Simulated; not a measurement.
A one-dimensional Te body of three separate chains side by side, 9 atoms a period, stretched and compressed along its axis from its relaxed period of 5.675 Å, atoms relaxed at each length.

```xyz
9
Lattice="17.5000 0.0000 0.0000 0.0000 17.0000 0.0000 0.0000 0.0000 5.6751" Properties=species:S:1:pos:R:3 pbc="T T T"
Te     7.5187     6.5597     0.0170
Te     5.6620     7.6223     1.8899
Te     5.7036     5.6160     3.7677
Te    11.7741     6.5922    -0.0156
Te    10.0494     7.6919     1.9088
Te    10.0575     5.5528     3.7817
Te     9.6514    10.3950    -0.0015
Te     7.8933    11.3619     1.8764
Te     7.8032     9.3182     3.8009
```

These are PBE+D3(BJ) (plane waves to 420 eV, PAW) values and carry that method's errors. Mesh 1×1×6. No spin polarisation. One-dimensional cell, images about 11 Å apart. A hypothetical model. One short period limits its shape; lower forms weren't sought. Values not marked SOC lack spin–orbit coupling. Buckling under compression is shut out by the short period. Energies are free energies at a Fermi–Dirac width of 0.02 eV, from the unstrained cell.

```csv
strain (%),energy (meV a period),axial force (nN),PBE gap (eV)
-3.0,+30,-0.57,1.23
-1.5,+7,-0.29,1.24
0.0,0,+0.01,1.24
+1.5,+9,+0.33,1.23
+3.0,(withheld),(withheld),(withheld)
+6.0,(withheld),(withheld),(withheld)
```

Some entries are withheld; supply them.


- +6.0, energy (meV a period): +131
- +6.0, axial force (nN): +1.21
- +6.0, PBE gap (eV): 1.19
- +3.0, energy (meV a period): +33
- +3.0, axial force (nN): +0.62
- +3.0, PBE gap (eV): 1.22
